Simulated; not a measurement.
A set of related cells and their band gap.

Cell A: NaCaH3 (cubic perovskite, Pm-3m), 5 atoms in the cell; this is a structure built by hand that this text hasn't matched to a measured one, k-point mesh 8×8×8 on the run's own vectors.
```yaml
crystal:
  lattice:
    - [4.36033, 0.00000, 0.00000]
    - [0.00000, 4.36033, 0.00000]
    - [0.00000, 0.00000, 4.36033]
  atoms:
    - { symbol: Na, position: [0.00000, 0.00000, 0.00000] }
    - { symbol: Ca, position: [0.50000, 0.50000, 0.50000] }
    - { symbol: H, position: [0.50000, 0.50000, 0.00000] }
    - { symbol: H, position: [0.50000, 0.00000, 0.50000] }
    - { symbol: H, position: [0.00000, 0.50000, 0.50000] }
```

Cell B: NaCaH3 (Pnma), 20 atoms in the cell; this is a structure built by hand that this text hasn't matched to a measured one, k-point mesh 6×6×4 on the run's own vectors.
```yaml
crystal:
  lattice:
    - [0.00000, 0.00000, 5.89142]
    - [6.01638, 0.00000, 0.00000]
    - [0.00000, 8.48629, 0.00000]
  atoms:
    - { symbol: Na, position: [0.00234, 0.03471, 0.25000] }
    - { symbol: Na, position: [0.99766, 0.96529, 0.75000] }
    - { symbol: Na, position: [0.50234, 0.46529, 0.75000] }
    - { symbol: Na, position: [0.49766, 0.53471, 0.25000] }
    - { symbol: Ca, position: [0.00000, 0.50000, 0.50000] }
    - { symbol: Ca, position: [0.50000, 0.00000, 0.50000] }
    - { symbol: Ca, position: [0.50000, 0.00000, 0.00000] }
    - { symbol: Ca, position: [0.00000, 0.50000, 0.00000] }
    - { symbol: H, position: [0.17952, 0.81699, 0.06442] }
    - { symbol: H, position: [0.82048, 0.18301, 0.93558] }
    - { symbol: H, position: [0.67952, 0.68301, 0.93558] }
    - { symbol: H, position: [0.32048, 0.31699, 0.06442] }
    - { symbol: H, position: [0.32048, 0.31699, 0.43558] }
    - { symbol: H, position: [0.67952, 0.68301, 0.56442] }
    - { symbol: H, position: [0.82048, 0.18301, 0.56442] }
    - { symbol: H, position: [0.17952, 0.81699, 0.43558] }
    - { symbol: H, position: [0.62351, 0.92018, 0.25000] }
    - { symbol: H, position: [0.37649, 0.07982, 0.75000] }
    - { symbol: H, position: [0.12351, 0.57982, 0.75000] }
    - { symbol: H, position: [0.87649, 0.42018, 0.25000] }
```

All numbers come from an electronic-structure code, plane waves with PAW, the program's default PAW set, cutoff 420 eV. The structures are at rest with PBE. Neutral cells; Fermi-Dirac smearing of at most 0.05 eV in the solids, energies taken to zero width. Larger cells are relaxed from a start prepared with the learned potential CHGNet, on a coarser mesh till forces fall under 0.03 eV/Å, which some starts already meet. The structures are the rest points that the relaxations reached, not proven lowest. A dispersion term ran beside these levels; it doesn't touch the electrons. Gaps are highest filled to lowest empty Kohn-Sham level on the run's k-point mesh, states of defects and surfaces included; edges off the mesh make the true gap smaller, and under 0.08 eV counts as none.

Task: Predict the band gap (eV) of each cell with PBE.

Result: 
| system | PBE |
|---|---|
| A | 2.52 (indirect) |
| B | 2.65 |

With PBE the value of B exceeds that of A by 0.13 eV.
